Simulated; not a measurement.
```
CELL_PARAMETERS angstrom
      4.05920     0.00000     0.00000
     -2.02960     3.51537     0.00000
      0.00000     0.00000    26.57672
ATOMIC_POSITIONS crystal
  Ga 0.00000 0.00000 0.99989
  As 0.00000 0.00000 0.09399
  Ga 0.66667 0.33333 0.12531
  As 0.66667 0.33333 0.21881
  Ga 0.33333 0.66667 0.25006
  As 0.33333 0.66667 0.34364
  Ga 0.00000 0.00000 0.37489
  As 0.00000 0.00000 0.46841
  Ga 0.66667 0.33333 0.49989
  As 0.66667 0.33333 0.59399
  Ga 0.00000 0.00000 0.62531
  As 0.00000 0.00000 0.71881
  Ga 0.33333 0.66667 0.75006
  As 0.33333 0.66667 0.84364
  Ga 0.66667 0.33333 0.87489
  As 0.66667 0.33333 0.96841
```

All values below come from PBE (plane waves to 420 eV, PAW). No spin–orbit coupling; PBE gaps are too small against experiment. Its k-point mesh 12×12×2, Fermi–Dirac width 0.01 eV.

Q: Which polytype is this, and how does it compare with the cubic form?

A: GaAs 8H (hccchccc), stacking ACBACABC, hexagonality 25 %, space group P6_3mc (a stacking that need not occur in nature); +2.8 meV/atom against 3C, layer spacing over a = 0.8184 (ideal 0.8165).
